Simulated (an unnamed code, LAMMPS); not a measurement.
## Ge well of 13 atomic layers along [001] in random Si0.2Ge0.8, interfaces one step of a layer

Cell 17.11 × 17.11 × 57.39 Å, Si92Ge628, 720 atoms. Prepared with Tersoff's 1989 multicomponent potential (SiCGe.tersoff) (LAMMPS): minimisation of the atomic positions in a fixed cell, which is stretched for this potential (pressure −3.3 GPa). 

That structure was relaxed on in the same fixed cell with PBE, support functions at accuracy medium on the grid of 370 eV run with the unnamed code. Basis: localised support functions (accuracy medium) on a full density matrix. k-points: zone centre alone; occupations: Fermi-Dirac, 0.010 eV; spin polarisation not allowed. No spin-orbit coupling.

### Question
What does DFT change in the classical structure?

### Answer
The energy falls by 0.4 meV an atom over 3 steps; atoms move by 0.023 Å root mean square, 0.05 Å at most.
```csv
quantity,classical minimum,after DFT steps
4-fold atoms (%),100.0,100.0
spread of bond angles (°),0.7,0.9
```
